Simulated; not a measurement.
BaTiO3 (space group R3m, No. 160)

```
CELL_PARAMETERS angstrom
      2.81763     1.62676     2.30864
     -2.81763     1.62676     2.30864
      0.00000    -3.25352     2.30864
ATOMIC_POSITIONS crystal
  Ba 0.00046 0.00046 0.00046
  Ti 0.51149 0.51149 0.51149
  O  0.48847 0.98221 0.48847
  O  0.48847 0.48847 0.98221
  O  0.98221 0.48847 0.48847
```

Method: DFT with PBEsol, PAW potentials and a 420 eV plane-wave cutoff, spin-orbit coupling left out, earlier PAW set. Γ-centred 8×8×8 mesh, Fermi–Dirac width 0.05 eV.

```yaml
volume_per_atom: 12.70 Å³
density: 6.10 g/cm³
band_gap: 2.32 eV, indirect, T → Γ
hole_mass: 2.3 mₑ along k, 1.2 mₑ across
Lowest conduction-band minima above the VBM: Γ 2.32 eV
total_energy: -2005.529 eV/atom (σ→0; compares only within this code and set-up)
```

Effective masses come from finite differences of ±0.01 Å⁻¹. Along k means along the line from Γ to the band edge. No phonon test of stability was made. The final runs are not spin-polarised. This is not the structure that BaTiO3 has at room temperature and ambient pressure.
